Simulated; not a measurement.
Given:

```xyz
14
Lattice="3.1806 0.0000 0.0000 0.0000 4.4981 0.0000 0.0000 0.0000 24.5419" Properties=species:S:1:pos:R:3 pbc="T T T"
N      2.3855     2.2158     7.4666
Ga     0.7952     1.3148     7.7089
N      3.9758     4.4533     9.0788
Ga     2.3855     3.3510     9.0406
N      5.5661     6.7213    10.6749
Ga     3.9758     5.5955    10.6926
N      7.1564     8.9606    12.2709
Ga     5.5661     7.8335    12.2709
N      8.7467    11.2194    13.8670
Ga     7.1564    10.0935    13.8492
N     10.3370    13.4495    15.4631
Ga     8.7467    12.3472    15.5012
N     11.9273    15.7101    17.0752
Ga    10.3370    14.8090    16.8329
```

No spin polarisation.

All numbers come from PBEsol (plane waves to 420 eV, PAW, no spin-orbit coupling). Settings: 10×7×1 k-points, 0.05 eV Fermi–Dirac smearing. The cell is a slab with vacuum along z.

**Question.** Estimate the layer's space group (with vacuum).

**Answer.** Pmm2 (No. 25).

**Question.** What band gap does the calculation give?

**Answer.** 1.55 eV.

**Question.** Estimate the gap character.

**Answer.** Indirect, k = (0, 0.143, 0) in the run's primitive reciprocal basis → Γ.

No phonon test of stability was made. The cell was made from GaN in the zinc blende structure (space group F-43m, No. 216) by this change: a free-standing slab of 7 layers (14 atoms, 2 a layer) is cut normal to [110], with 15 Å of vacuum and the in-plane cell held at bulk. This is not the structure that GaN has at room temperature and ambient pressure.

The program is a quantum-chemistry and plane-wave code.
